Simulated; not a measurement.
An input (r2SCAN, PAW, cutoff 500 eV, no spin-orbit coupling):

Input:
```yaml
crystal:
  lattice:
    - [0, 2.7361817392, 2.7361817392]
    - [2.7361817392, 0, 2.7361817392]
    - [2.7361817392, 2.7361817392, 0]
  atoms:
    - { symbol: Mg, position: [0, 0, 0] }
    - { symbol: Se, position: [0.5, 0.5, 0.5] }
basis: { ecutwfc: 500, ecutrho_ratio: 4, xc_grid: 4, fft_grid_basis: typed }
kpoints: { mp_grid: { grid: [10, 10, 10] } }
hamiltonian:
  xc: r2scan
  dispersion: none
  pseudopotentials: { kind: paw }
scf: { occupations: { method: fermi_dirac, width: 0.05 } }
relax: { f_tol: 0.01, max_steps: 60, cell: { stress_tol: 0.02, p_target: 0.9 } }
output: { forces: true, stress: true }
checkpoint: { write: state.ck, write_every: 1000 }
```

**Question.** Which symmetry and how many k-points will the program report, and about how many plane waves at Γ?

**Answer.** Space group Fm-3m (ITA 225) with 48 operations, k-points 47 of 1000, and 1037 plane waves at Γ.

The relaxation ends at 0.89 GPa (compression positive), within the set tolerance of its 0.9 GPa target.

Load acts through the strain it causes; cell and atoms are relaxed under it. No phonon test of stability was made. The cell was made from MgSe in the rock salt structure (space group Fm-3m, No. 225) by this change: pressure 0.9 GPa.
